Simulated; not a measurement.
**W2C: response to strain**

The parent structure is W2C (space group P-3m1, No. 164; a = 3.042 Å, c = 4.647 Å).

Strains are applied to the cell and any free atomic positions relax.

Method: r2SCAN+rVV10/PAW, scalar-relativistic without spin-orbit coupling.

Notes on the quantities. energy relative to the base: free energy F.

```csv
isotropic strain (%),energy relative to the base (meV/atom)
-2.07,54.5
-1.6,32.0
-0.69,5.8
0,0.0
1.04,12.4
1.82,?
2.88,88.8
```

**Question.** Fit ΔE = Aε² + Bε³ (ε in %) to the rows shown and predict the withheld row.

**Answer.** Least squares on the printed values gives A = 11.9 and B = -0.41 meV/atom (largest residual 0.1 meV/atom); this predicts 36.9 meV/atom, and the run gives 36.8 meV/atom, in agreement.

Whether these cells are dynamically stable was not tested. All final runs are without spin polarisation.
